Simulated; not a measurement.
**TiB2, response to strain**

Take TiB₂ (space group P6/mmm, No. 191; a = 3.032 Å, c = 3.224 Å; relaxed with 0.1 eV smearing) as the base. Axes: x lies along a and z along c of the hexagonal cell.

Strains are applied to the cell and any free atomic positions relax.

All numbers come from PBE (plane waves to 420 eV, PAW, no spin-orbit coupling).

Candidates:
(a) uniaxial strain ε_zz = +1.50 %
(b) uniaxial strain ε_zz = +3.00 %
(c) uniaxial strain ε_zz = +2.50 %

Notes on the quantities. energy relative to the base: free energy F.

Question: Order them by energy relative to the base, highest first.

Answer: (b) uniaxial strain ε_zz = +3.00 % (+10 meV/atom), (c) uniaxial strain ε_zz = +2.50 % (+7.2 meV/atom), (a) uniaxial strain ε_zz = +1.50 % (+2.6 meV/atom)

No phonon test of stability was made. The final runs are not spin-polarised.

The program is a quantum-chemistry and plane-wave code.
